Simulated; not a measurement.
Starting structure for F on the 1x1 (100) surface of cubic SrTiO3 (a phase of room or higher temperature, not the 0 K ground state) (cut with top plane 2 O + Ti), one in a 1x1 cell, started at the site 'top Ti'.

Host crystal: cubic SrTiO3, with a band gap (PBE, scalar-relativistic without spin-orbit coupling).

```
CELL_PARAMETERS angstrom
      3.93679     0.00000     0.00000
      0.00000     3.93679     0.00000
      0.00000     0.00000    27.00000
ATOMIC_POSITIONS crystal
  O  0.00000 0.50000 0.35501
  O  0.50000 0.00000 0.35501
  Ti 0.50000 0.50000 0.35833
  O  0.50000 0.50000 0.42677
  Sr 0.00000 0.00000 0.42244
  O  0.00000 0.50000 0.50000
  O  0.50000 0.00000 0.50000
  Ti 0.50000 0.50000 0.50000
  O  0.50000 0.50000 0.57323
  Sr 0.00000 0.00000 0.57756
  O  0.00000 0.50000 0.64499
  O  0.50000 0.00000 0.64499
  Ti 0.50000 0.50000 0.64167
  F  0.50000 0.50000 0.72425
```

The numbers are results of PBE (plane waves to 420 eV, PAW), not measurements.

Slab: 14 atoms, 7.8 Å thick at the start under the adsorbate (thin: gaps and levels are the slab's own); k 6x6x1, smearing 0.01 eV, dipole-corrected; 5 atoms held, the rest relaxed; held to the start's symmetry, so lower structures may exist; spin-polarised, no spin-orbit, no U, no dispersion correction. Held atoms (counted from 1): 1, 2, 3, 4, 5.

**Question.** Which atoms move most when this structure relaxes, how far, and what energy is gained?

**Answer.** the energy falls by 1.65 eV. The run ends with a moment of 0.2 μB a cell, a value that depends on the mesh. At the end it is bonded to Ti. In PBE it is, or lies within 0.03 eV of, the lowest of the starts that converged. Moves over a fifth of the largest (Å, atoms counted from 1):

| atom | Δx | Δy | Δz |
|---|---|---|---|
| Ti13 | 0.00 | 0.00 | 0.48 |
| Ti8 | 0.00 | 0.00 | 0.16 |
| Sr10 | 0.00 | 0.00 | 0.12 |

Path of the relaxation:

```tsv
step	E − E_final (eV)	largest force component (eV/Å)
1	1.650	4.732
2	0.930	4.693
3	0.361	2.826
4	0.168	2.003
5	0.018	0.577
6	0.002	0.214
7	0.000	0.047
8	0.000	0.029
```
